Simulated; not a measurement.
## Ni3Sn4 (space group C2/m, No. 12; non-magnetic)

Ni3Sn4 is modelled in the monoclinic space group C2/m (No. 12), Pearson symbol mS14. Conventional cell: a = 12.3073 Å, b = 4.0997 Å, c = 5.2720 Å, α = 90.00°, β = 105.10°, γ = 90.00°. Ni1 on 2a has 6 Sn at 2.555–2.637 Å and 2 Ni at 2.785 Å. Ni2 on 4i has 3 Ni at 2.671–2.785 Å and 7 Sn at 2.673–2.773 Å. Sn1 on 4i sees 5 Ni at 2.637–2.773 Å and 1 Sn at 2.984 Å. Sn2 on 4i sees 5 Ni at 2.555–2.704 Å. (Neighbours: up to the widest gap in distance over summed covalent radii, below 1.35, at either atom.)
(The calculation used a cell of 7 atoms; values per cell refer to that cell.)

Computed with PBE (PAW, no SOC), earlier PAW set. k-mesh 11×11×8 (Γ-centred); smearing 0.05 eV (Fermi–Dirac).

| Property | Value |
|---|---|
| Volume per atom | 18.34 Å³ |
| Density | 8.42 g/cm³ |
| Band gap | zero |
| Total energy | -5945.409 eV/atom (σ→0; compares only within this code and set-up) |

Stability against distortions was not tested. Seeded moments were not kept for the base. The final runs are not spin-polarised.
